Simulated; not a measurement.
For PbS (Fm-3m, No. 225, 8 atoms in the cell; start mp-1078500), PBE-D3(BJ) (plane waves, PAW) gives:

```
Quantity                             Value
---------------------------  -------------
equilibrium volume per atom  26.12 Å³/atom
cohesive energy               3.89 eV/atom
```

Problem. What does r²SCAN (plane waves, PAW) give for the same quantities?

Solution. 
- equilibrium volume per atom: 26.66 Å³/atom (rises by 2.1 %)
- cohesive energy: 3.55 eV/atom (drops by 0.34 eV/atom)

Changes are worked out from the printed values.

Unless a cell is named, each level is at its own relaxed cell (PBE-D3(BJ) 26.12, r²SCAN 26.66 Å³/atom).

Levels without +SOC leave out spin–orbit coupling, which shifts energies and cells of such heavy elements.

Caveats: a distance lies near a switch of the dispersion term, which can move the cell (PBE-D3(BJ)); the relaxation could not lower the start's symmetry, so the cell can be a saddle point above a distorted one (PBE-D3(BJ), r²SCAN). The program's density-functional and Hartree–Fock values are scalar-relativistic unless marked +SOC, with PAW data made under PBE.

A start named mp-… is a Materials Project structure, which need not be a measured phase.
